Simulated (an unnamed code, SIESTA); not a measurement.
**the (001) slab of BP (cut from a parent of space group no. 216; 8 atoms in the cell) computed with different codes at matched settings**

Self-consistent single point.

```yaml
crystal:
  lattice:
    - [3.21027, 0.00000, 0.00000]
    - [-3.21027, 3.21027, 0.00000]
    - [0.00000, 0.00000, 19.94500]
  atoms:
    - { symbol: B, position: [0.94734, 0.96648, 0.47384] }
    - { symbol: B, position: [0.02080, 0.48987, 0.34900] }
    - { symbol: B, position: [0.00093, 0.98394, 0.69291] }
    - { symbol: B, position: [0.01584, 0.53127, 0.58689] }
    - { symbol: P, position: [0.50270, 0.47931, 0.41869] }
    - { symbol: P, position: [0.53367, 0.02380, 0.30136] }
    - { symbol: P, position: [0.47560, 0.50403, 0.64076] }
    - { symbol: P, position: [0.50313, 0.02129, 0.53655] }
```

Shared settings, as the unnamed code writes them: kpoints.mp_grid.grid = 7 5 1; scf.occupations.method = fermi_dirac; scf.occupations.width = 0.1 eV. Potentials and cutoffs stand in the table.

```csv
code,model,largest force (eV/Å),cutoff
SIESTA,"GGA PBE, numerical atomic orbitals DZP, PseudoDojo PBE standard norm-conserving potentials (rewritten from UPF to PSML)",4.584,grid 300 Ry
unnamed code,"PBE, default PAW files",4.206,420 eV
```

Size of the force on each atom (eV/Å): Sizes of forces hide their directions.

| code | B1 | B2 | B3 | B4 | P5 | P6 | P7 | P8 |
|---|---|---|---|---|---|---|---|---|
| SIESTA | 1.658 | 4.584 | 1.378 | 1.120 | 1.826 | 3.414 | 2.695 | 3.186 |
| unnamed code | 1.585 | 4.206 | 1.396 | 1.030 | 1.701 | 2.994 | 2.655 | 3.022 |

On the unnamed code's run: spin polarisation is off, though cut faces can carry moments; the slab shows no gap. The two faces of this cut differ, and no dipole correction was used.

The spread over the programs that give each value: largest force within 0.378 eV/Å.

SIESTA uses small atom-centred bases, whose incompleteness enters pressures, forces and empty levels differently from a plane-wave cutoff.

The starting cell has typed, rounded lattice constants, without a prior relaxation at this level. The slab is cut from that crystal, and its faces are unrelaxed. Its atoms were displaced at random.

Left out of this page: CP2K (on another mesh).

Keys are those of the unnamed code.
